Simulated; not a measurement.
BN under load (space group I-4m2), r2SCAN, rigid bands. Condition of this run: uniaxial stress along [001] of 45 GPa (compression positive) (the target of the relaxation). Band gap 3.65 eV, N_c = 6.71e18 cm⁻³ and N_v = 9.66e18 cm⁻³ at 300 K, conductivity masses along x (a = (0.00, 1.83, 1.69) Å; b = (1.83, 0.00, 1.69) Å; c = (1.83, 1.83, 0.00) Å) of 0.309 mₑ (electrons) and 0.524 mₑ (holes). Take k_BT = 0.02585 eV.

Q: What thermal injection velocity √(2k_BT/πm) limits a ballistic channel along the direction named?

A: 9.68e6 cm/s for electrons and 7.43e6 cm/s for holes, a ratio of √(m_h/m_e) = 1.30, for dilute carriers.

Q: A film of it is 3 nm thick, with its normal along the direction named. Estimate the confinement energies in an infinite well.

A: ħ²π²/(2m t²) = 0.376 eV·nm²/(m/mₑ × t²) gives 135 meV for electrons and 79.7 meV for holes, so the gap would widen to about 3.86 eV. Finite barriers and nonparabolic bands lower this, and with several valleys or bands the heaviest mass along the normal sets the lowest level, not this average.

Q: Find the intrinsic carrier density and the intrinsic Fermi level.

A: n_i = √(N_c N_v) exp(−E_g/2k_BT) = 8.05e18 × exp(−70.59) = 1.8e-12 cm⁻³. The level lies (k_BT/2) ln(N_v/N_c) = 5 meV from mid-gap (positive towards the conduction band). Each 0.1 eV added to the gap lowers n_i by a factor of 6.9.

Rigid bands with the computed gap; masses take one relaxation time for all states. Spin-orbit coupling is left out. Geometry: cell and atoms relaxed with PBEsol.
